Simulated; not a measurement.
Unnamed-code run on Pt3Ti (P4mm, 4 atoms in the cell): self-consistent single point.

Computed with PBE, harder PAW files (source: dft) (plane waves; the unnamed code).

```
CELL_PARAMETERS angstrom
      3.93960     0.00000     0.00000
      0.00000     3.93960     0.00000
      0.00000     0.00000     3.93960
ATOMIC_POSITIONS crystal
  Ti 0.00000 0.00000 0.01269
  Pt 0.00000 0.50000 0.50000
  Pt 0.50000 0.00000 0.50000
  Pt 0.50000 0.50000 0.00000
```

Reference input (self-consistent single point, DFT, PBE, plane waves, default PAW files): basis.ecutwfc = 420 eV; kpoints.mp_grid.grid = 7 7 7; hamiltonian.xc = pbe; hamiltonian.pseudopotentials = {kind: paw} (the program's default PAW files); scf.occupations.method = gaussian; scf.occupations.width = 0.1 eV. This run's input differs from it in these lines:

Unnamed-code input:
```diff
@@ -12,3 +12,3 @@
 basis:
-  ecutwfc: 420.0
+  ecutwfc: 520.0
 kpoints:
@@ -20,2 +20,3 @@
     kind: paw
+    source: dft
 scf:
```

The program printed (abridged):

```
SCF iter   1: F=—  HF=-40162.374080 eV  |F-HF|=—  |Δ(HF+E_count)|=         —  Δρ=1.53e-1  dr2=2.09e1  ethr=3.10e-3  ⟨swp⟩=3.4  Hψ=4717  notcnv=0
all-band conjugate gradients solve this SCF's bands
preconditioner: auto → Kerker (q_TF=auto, 2.763 Å⁻¹)
SCF iter   2: F=—  HF=-40160.029167 eV  |F-HF|=—  |Δ(HF+E_count)|=    2.34e0  Δρ=7.52e-2  dr2=4.61e0  ethr=3.10e-3  ⟨swp⟩=2.0  Hψ=2791  notcnv=0  defer=46
   [... lines left out ...]
SCF iter   5: F=—  HF=-40159.373302 eV  |F-HF|=—  |Δ(HF+E_count)|=   8.84e-4  Δρ=9.72e-4  dr2=5.57e-4  ethr=3.53e-6  ⟨swp⟩=2.1  Hψ=2780  notcnv=0  defer=44
SCF iter   6: F=—  HF=-40159.373337 eV  |F-HF|=—  |Δ(HF+E_count)|=   3.43e-5  Δρ=2.45e-4  dr2=4.30e-5  ethr=8.43e-7  ⟨swp⟩=1.0  Hψ=1556  notcnv=0  defer=44
SCF iter   7: F=—  HF=-40159.373302 eV  |F-HF|=—  |Δ(HF+E_count)|=   3.53e-5  Δρ=3.21e-5  dr2=5.09e-7  ethr=6.51e-8  ⟨swp⟩=1.6  Hψ=1620  notcnv=0  defer=44
SCF iter   8: F=-40159.373301 eV  HF=-40159.373301 eV  |F-HF|=4.07e-8  |Δ(HF+E_count)|=   3.94e-8  Δρ=6.65e-6  dr2=5.47e-8  ethr=1.52e-10  ⟨swp⟩=9.6  Hψ=7104  notcnv=0
SCF 1 converged in 8 iterations: F = -40159.373301 eV  dr2 = 5.47e-8
Free energy (F): -40159.373301 eV
Internal energy: -40159.366061 eV  (E = F + TS)
E sigma→0 (E₀):  -40159.369681 eV
Entropy (-TS):   -0.007240 eV (-1.810 meV/atom)
Fermi energy:    21.742160 eV
--- Forces (eV/Å), atoms counted from 1 ---
  atom   1  Ti    -0.00000000     0.00000000    -0.19823157
  atom   2  Pt     0.00000000     0.00000000     0.07702507
  atom   3  Pt    -0.00000000     0.00000000     0.07702507
  atom   4  Pt    -0.00000000     0.00000000     0.04416896
--- Stress (GPa, compression-positive) ---
        1.652734       0.000000       0.000000
        0.000000       1.652734       0.000000
        0.000000       0.000000       1.688402
  P = ⅓ Tr σ = 1.6646 GPa (16.646 kbar)
  The stress holds the Pulay correction. Without it, at fixed plane waves, as pw.x and ABINIT print it: P = 0.7686 GPa
```

The run converged in 8 iterations. Against the reference run the pressure moves little (1.62 to 1.66 GPa) and the largest force hardly changes (0.200 to 0.198 eV/Å).

The starting cell has typed, rounded lattice constants, without a prior relaxation at this level. Its lattice was rescaled by up to half a per cent. One atom was moved a little off its site on purpose. Spin polarisation is off. The unnamed code's pressure includes its estimate of the finite-basis (Pulay) stress. Without the estimate this run gives 0.77 GPa. The cutoff lies below the one recommended for these files.
